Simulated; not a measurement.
Starting geometry of a relaxation of a model of amorphous Ta20O30, as a machine-learned potential (CHGNet) left it. It is a model cell: composition and starting density were chosen by hand, and all elements were melted together. Formal charges leave 40 electrons over.

```yaml
crystal:
  lattice:
    - [8.68887, 0.00000, 0.00000]
    - [0.00000, 8.68887, 0.00000]
    - [0.00000, 0.00000, 8.68887]
  atoms:
    - { symbol: Ta, position: [0.61485, 0.62482, 0.02620] }
    - { symbol: Ta, position: [0.61470, 0.95958, 0.90079] }
    - { symbol: Ta, position: [0.57930, 0.25463, 0.06551] }
    - { symbol: Ta, position: [0.43118, 0.12152, 0.66791] }
    - { symbol: Ta, position: [0.61458, 0.90548, 0.20543] }
    - { symbol: Ta, position: [0.96168, 0.75953, 0.20695] }
    - { symbol: Ta, position: [0.95292, 0.47002, 0.57130] }
    - { symbol: Ta, position: [0.23263, 0.34075, 0.50646] }
    - { symbol: Ta, position: [0.82851, 0.29358, 0.27726] }
    - { symbol: Ta, position: [0.10812, 0.62281, 0.80143] }
    - { symbol: Ta, position: [0.27904, 0.04229, 0.28355] }
    - { symbol: Ta, position: [0.32378, 0.80429, 0.95689] }
    - { symbol: Ta, position: [0.22726, 0.43799, 0.09196] }
    - { symbol: Ta, position: [0.15643, 0.95521, 0.71544] }
    - { symbol: Ta, position: [0.22932, 0.67427, 0.50238] }
    - { symbol: Ta, position: [0.78059, 0.84315, 0.58876] }
    - { symbol: Ta, position: [0.42319, 0.56131, 0.72903] }
    - { symbol: Ta, position: [0.83901, 0.39716, 0.96537] }
    - { symbol: Ta, position: [0.89484, 0.03442, 0.05655] }
    - { symbol: Ta, position: [0.54001, 0.51264, 0.42053] }
    - { symbol: O, position: [0.77231, 0.47321, 0.42363] }
    - { symbol: O, position: [0.76141, 0.16742, 0.90833] }
    - { symbol: O, position: [0.51445, 0.75199, 0.82938] }
    - { symbol: O, position: [0.27412, 0.21762, 0.14574] }
    - { symbol: O, position: [0.03451, 0.63024, 0.38029] }
    - { symbol: O, position: [0.22814, 0.90073, 0.47982] }
    - { symbol: O, position: [0.59169, 0.66290, 0.57617] }
    - { symbol: O, position: [0.88621, 0.67400, 0.68978] }
    - { symbol: O, position: [0.20309, 0.18253, 0.67409] }
    - { symbol: O, position: [0.45196, 0.45218, 0.05889] }
    - { symbol: O, position: [0.76545, 0.07559, 0.26410] }
    - { symbol: O, position: [0.65095, 0.48429, 0.84330] }
    - { symbol: O, position: [0.06466, 0.96413, 0.22658] }
    - { symbol: O, position: [0.57566, 0.65980, 0.25205] }
    - { symbol: O, position: [0.47860, 0.36058, 0.61367] }
    - { symbol: O, position: [0.31729, 0.48090, 0.32543] }
    - { symbol: O, position: [0.59263, 0.31671, 0.28985] }
    - { symbol: O, position: [0.80535, 0.80892, 0.36968] }
    - { symbol: O, position: [0.84614, 0.62125, 0.07467] }
    - { symbol: O, position: [0.23228, 0.43415, 0.86948] }
    - { symbol: O, position: [0.36475, 0.86115, 0.18946] }
    - { symbol: O, position: [0.46524, 0.17792, 0.88068] }
    - { symbol: O, position: [0.00579, 0.38301, 0.14142] }
    - { symbol: O, position: [0.05124, 0.02092, 0.90044] }
    - { symbol: O, position: [0.59987, 0.97363, 0.63869] }
    - { symbol: O, position: [0.92381, 0.36071, 0.75731] }
    - { symbol: O, position: [0.38810, 0.15681, 0.43695] }
    - { symbol: O, position: [0.02040, 0.29096, 0.42514] }
    - { symbol: O, position: [0.93974, 0.98340, 0.60424] }
    - { symbol: O, position: [0.16238, 0.66580, 0.09531] }
```

All values below come from PBE, scalar-relativistic without spin-orbit coupling (plane waves to 420 eV, PAW). Sampling: one k-point at (1/4, 1/4, 1/4); Fermi-Dirac width 0.1 eV; no spin polarisation. The cell may change its volume, not its shape.

Cut-offs for bonds: Ta-Ta 3.12 Å, Ta-O 2.82 Å, O-O 1.58 Å. Two cations that share two anions don't count as bonded, nor two that share one unless they lie closer than Ta-Ta 3.04 Å.

### Question
What does the relaxation do?

### Answer
The energy falls by 104 meV/atom in 46 steps, and the largest force component goes from 1.73 to 0.012 eV/Å. The calculation finished and met its thresholds. The volume changes by -1.1 %, to 648.5 Å³ (the energy change holds a step of up to some meV/atom where a fresh plane-wave basis is taken at the new cell). Stress components of up to 1.8 GPa stay. Mean coordination at one set of cut-offs (metal atoms count anions alone where O, N, F or Cl are present): Ta 4.65 to 5.00, O 3.10 to 3.33. A later run seeded with moments lost them.

### Question
Which 12 atoms move most, and how (Å, apart from the cell's own change and a common shift)?

### Answer

| atom | dx | dy | dz |
|---|---|---|---|
| O21 | 0.11 | 0.53 | -0.83 |
| O27 | 0.79 | -0.56 | 0.11 |
| O28 | 0.47 | 0.53 | 0.30 |
| O44 | 0.39 | -0.49 | 0.34 |
| Ta6 | -0.61 | -0.30 | 0.12 |
| O50 | 0.26 | -0.14 | -0.57 |
| O46 | 0.06 | 0.62 | -0.06 |
| Ta8 | 0.11 | -0.02 | 0.60 |
| O23 | 0.59 | -0.02 | 0.01 |
| O41 | -0.04 | 0.56 | -0.15 |
| O33 | -0.24 | -0.52 | 0.06 |
| O40 | 0.38 | -0.20 | -0.38 |
